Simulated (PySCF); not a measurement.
PySCF 2.14.0, HF/cc-pvtz, df: Cl[Si](Cl)(Cl)/C=[CH]/[Ge]([Cl])([Cl])[Cl], 12 atoms. The geometry is a generated start, not checked to be a minimum at this level.

```json
{
  "task": "energy",
  "method": "hf",
  "basis": "cc-pvtz",
  "two_electron_scheme": "density fitting",
  "mf.init_guess": "minao (default)",
  "mf.DIIS": "CDIIS (default)",
  "mf.diis_space": "8 (default)",
  "mf.conv_tol": "1e-09 (default)",
  "basis_functions": "369"
}
```

On 4 threads, 1 BLAS thread. Build: conda-forge: OpenMP (GNU), OpenBLAS with its own threads, libcint, Libxc. One run each, on a shared machine, so no times are given.

Values of mol.max_memory tried: 8000 MB, 4000 MB, 2000 MB, 1000 MB, 500 MB, 300 MB, 200 MB.

Task: What happens as the memory setting falls?

Result: It runs down to 200 MB, the lowest tried, with the same result. At 8000 MB: fitted integrals in memory. From 500 MB down: fitted integrals in a file.

```csv
mol.max_memory,path,peak memory
8000 MB,fitted integrals in memory,1.4 GiB
4000 MB,fitted integrals in memory,1.4 GiB
2000 MB,fitted integrals in memory,1.1 GiB
1000 MB,fitted integrals in memory,0.83 GiB
500 MB,fitted integrals in a file,0.31 GiB
300 MB,fitted integrals in a file,0.22 GiB
200 MB,fitted integrals in a file,0.19 GiB
```

Peak memory is the kernel's count for the largest process, libraries included and scratch files not. The peak passes the setting at 200 MB: it is no hard cap.
